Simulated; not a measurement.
Take BaBrF in the PbFCl type structure (space group P4/nmm, No. 129; a = 4.409 Å, c = 7.289 Å; a model cell) as the base. Axes: x, y, z lie along a, b, c of the conventional cell.

All numbers come from an electronic-structure code, PBEsol-D3(BJ), PAW, cutoff 420 eV, without spin-orbit coupling.

Perturbation: a pure shear with ε_xz = ε_zx = 0.0284, atoms relaxed at fixed cell.

Problem. Predict the stress tensor and what it implies for the stiffness.

Solution. Stress of the strained cell less that of the base (GPa, compression positive):
```
   0.10    0.00   -1.28
   0.00    0.14    0.00
  -1.28    0.00    0.05
```

Then −Δσ/γ with γ = 2ε = 0.0568 gives secant stiffness values (nonlinear terms included at this strain): C55 ≈ 22 GPa.

As a check, the harmonic strain energy −½ V₀ Δσ:ε is 5.3 meV/atom; the computed energy rise is 5.3 meV/atom.

No phonon test of stability was made.
